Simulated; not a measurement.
**A computed series for Ni: response to strain**

Start from Ni in the fcc (Cu type) structure (space group Fm-3m, No. 225; a = 3.521 Å; ferromagnetic; relaxed with 0.1 eV smearing). Axes: x, y, z lie along the cube axes.

Strains are applied to the cell and any free atomic positions relax; under biaxial strain the out-of-plane vector relaxes too.

Levels (PAW): PBE (420 eV, without spin-orbit coupling); r2SCAN (500 eV, no SOC).

The base cell above is that of PBE; each level relaxes its own structures.

Notes on the quantities. pressure: mean of the normal stresses, compression positive.

```csv
case,"pressure, PBE","pressure, r2SCAN"
"biaxial strain +0.90 %, plane normal [001], relaxed out of plane",-1.4 GPa,-1.6 GPa
"biaxial strain −4.60 %, plane normal [110], relaxed out of plane",12.1 GPa,13.3 GPa
"biaxial strain −4.53 %, plane normal [110], relaxed out of plane",11.9 GPa,13.1 GPa
"biaxial strain −1.90 %, plane normal [110], relaxed out of plane",5.0 GPa,5.6 GPa
"biaxial strain −1.77 %, plane normal [111], relaxed out of plane",5.5 GPa,6.1 GPa
isotropic strain +4.54 %,-18.9 GPa,-20.9 GPa
tensor shear ε_xz = −2.71 %,0.7 GPa,0.7 GPa
```

The two levels differ by at most about 2.0 GPa. They put the cases in the same order.

All cases were started ferromagnetic, the order that real nickel has. No phonon test of stability was made.
